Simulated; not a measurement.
Base system: Cr in the bcc (W type) structure (space group Im-3m, No. 229; a = 2.814 Å; non-magnetic).

The other end (x = 1) is Fe in the bcc (W type) structure (space group Im-3m, No. 229; ferromagnetic): 10.82 Å³/atom, gap zero.

Calculations: PBEsol/PAW, no spin-orbit coupling, earlier PAW set.

Base values:

The magnetic state is non-magnetic.

One thing is altered: a fraction x = 0.75 of the Cr sites is given to Fe, ordered in a cell of 4 atoms (starting symmetry Cmmm) and fully relaxed.

Tabulated Pauling electronegativity and covalent radius: Cr 1.66, 1.39 Å; Fe 1.83, 1.32 Å.

Starting cell:

```xyz
4
Lattice="-1.3969 1.3969 -1.3969 1.3969 -1.3969 -1.3969 -5.5874 -5.5874 0.0000" Properties=species:S:1:pos:R:3 pbc="T T T"
Fe     0.0000     0.0000     0.0000
Cr    -4.1906    -4.1906    -1.3969
Fe    -1.3969    -4.1906    -1.3969
Fe    -1.3969    -1.3969    -1.3969
```

Problem. Estimate the effect on the mixing energy, magnetic state and deviation of the volume from the linear.

Solution. The mixing energy comes out as +0.02 eV/atom (to 0.01 eV only: unlike meshes or grids); the magnetic state goes from non-magnetic to ferrimagnetic (parallel Fe moments of 2.0 to 2.3 μB, with a small Cr moment of about 0.2 μB opposite to them); the deviation of the volume from the linear (Vegard-type) interpolation is -0.1 %.

Other magnetic orders, which the real material may have, were not ruled out. These are small ordered cells, not random alloys; other orderings at the same x differ. Whether these cells are dynamically stable was not tested. Starting moments died away, wholly or in part, for x(Fe) = 0.75, 4 atoms, Cmmm and the base; another magnetic solution may exist. Spin-polarised in the final run: CrFe3 and Fe; the other runs are not. Real Cr is antiferromagnetic at low temperature and ambient pressure, an order that this cell doesn't hold.
